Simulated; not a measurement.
A 48-atom cell of Mo on the W site in monolayer 1H WS2, charge 0, off equilibrium (a step of a relaxation). Calculation: PBE, PAW (plane waves to 420 eV). 3×3×1 Γ-centred k-points, no spin polarisation. The relaxation began from host sites, with small random moves.

```
48
Lattice="12.750 0.000 0.000 -6.375 11.041 0.000 0.000 0.000 20.000" Properties=species:S:1:pos:R:3 pbc="T T T"
Mo     0.011     1.808    10.009
S      1.587     0.889    11.596
S      1.607     0.928     8.407
W     -1.558     4.532     9.971
S      0.027     3.664    11.560
S      0.031     3.654     8.446
W     -3.178     7.351     9.999
S     -1.586     6.376    11.544
S     -1.595     6.407     8.431
W     -4.799    10.154    10.005
S     -3.210     9.199    11.562
S     -3.215     9.203     8.438
W      3.149     1.843    10.017
S      4.764     0.924    11.565
S      4.737     0.921     8.434
W      1.616     4.607    10.004
S      3.198     3.681    11.579
S      3.188     3.668     8.418
W     -0.005     7.349     9.993
S      1.587     6.431    11.574
S      1.589     6.435     8.414
W     -1.612    10.119    10.003
S     -0.005     9.197    11.556
S     -0.009     9.201     8.432
W      6.363     1.829     9.987
S      7.989     0.945    11.546
S      8.005     0.942     8.439
W      4.772     4.598     9.990
S      6.361     3.675    11.562
S      6.369     3.682     8.421
W      3.170     7.351     9.994
S      4.769     6.434    11.561
S      4.773     6.443     8.427
W      1.593    10.127     9.993
S      3.194     9.198    11.553
S      3.189     9.198     8.429
W      9.608     1.869     9.998
S     11.181     0.942    11.551
S     11.138     0.929     8.441
W      7.956     4.595     9.996
S      9.569     3.698    11.568
S      9.550     3.690     8.412
W      6.380     7.347     9.998
S      7.972     6.432    11.570
S      7.975     6.432     8.425
W      4.780    10.153     9.989
S      6.358     9.205    11.558
S      6.375     9.196     8.433
```

Question: Which atoms (counted from 1) feel the largest forces, and how much energy is released by the end of this relaxation?

Answer: 
| atom | Fx | Fy | Fz | size (eV/Å) |
|---|---|---|---|---|
| W4 | -0.61 | 1.09 | 0.39 | 1.31 |
| W37 | -0.88 | -0.27 | 0.06 | 0.92 |
| W10 | 0.29 | -0.67 | -0.29 | 0.79 |
| Mo1 | 0.35 | 0.46 | -0.39 | 0.70 |
| W46 | -0.13 | -0.64 | 0.09 | 0.66 |
| S38 | -0.26 | -0.23 | 0.54 | 0.64 |
Relaxation lowers the energy by 0.20 eV.
